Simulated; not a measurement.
Take TiS₂ in the CdI2 type structure (space group P-3m1, No. 164; a = 3.2980 Å, c = 5.3401 Å; layered, stacked along the Cartesian z axis) as the base.

Computed with PBEsol-D3(BJ) (plane waves to 420 eV, PAW, scalar-relativistic without spin-orbit coupling).

One change was made to it. Results:

```tsv
quantity	base	after
shortest interatomic distance	2.384 Å	2.395 Å
c/a ratio	1.619	1.641
```

Task: Which change produced these results?
A) pressure −2 GPa
B) pressure 4.5 GPa
C) pressure −1 GPa

Result: A, pressure −2 GPa. For comparison, the c/a ratio in the other runs: pressure −1 GPa gives 1.628; pressure 4.5 GPa gives 1.602.

Load acts through the strain it causes; cell and atoms are relaxed under it. Whether these cells are dynamically stable was not tested. The final runs are not spin-polarised.

The program is an electronic-structure code.
